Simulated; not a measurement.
The parent structure is PbF$_{2}$ in the fluorite structure (space group Fm-3m, No. 225; a = 6.001 Å). Axes: x, y, z lie along the cube axes.

Level of theory: DFT with PBE, PAW potentials and a 420 eV plane-wave cutoff, scalar-relativistic without spin-orbit coupling.

Now apply this change: biaxial strain +1.50 %, plane normal [001], relaxed out of plane (Cartesian); in-plane vectors clamped, the third vector and the atoms free.

Task: Estimate the effect on the in-plane stress.

Result: The mean in-plane stress (compression positive) amounts to -1.6 GPa.

Task: What happens to the out-of-plane strain?

Result: The out-of-plane strain amounts to -1.38 %.

Stability against distortions was not tested.
